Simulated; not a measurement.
System: rock-salt LaN. Method: revPBE (PAW).

Settings: plane-wave cutoff 520 eV, 12×12×12 k mesh, Fermi–Dirac smearing 0.01 eV, scalar-relativistic PAW data made under PBE.

Cell (relaxed at this level):

Space group Fm-3m (No. 225); a = b = c = 5.3374 Å, α = β = γ = 90.00°

```json
[
 {"atom": "La", "site": "4a", "symmetry": "m-3m", "x": "0.0000", "y": "0.0000", "z": "0.0000"},
 {"atom": "N", "site": "4b", "symmetry": "m-3m", "x": "0.5000", "y": "0.5000", "z": "0.5000"}
]
```
(The calculation used a cell of 2 atoms; values per cell refer to that cell.)

### Question
Predict the bulk modulus B0, band gap, direct gap at Γ and pressure derivative B′ of the bulk modulus.

### Answer

- bulk modulus B0 = 117 GPa
- band gap = 0.08 eV
- direct gap at Γ = 3.20 eV
- pressure derivative B′ of the bulk modulus = 3.7

Spin–orbit coupling is not included; it can close the smallest gap of 0.08 eV.

Static lattice: no zero-point or thermal effects.

The program is a first-principles code.
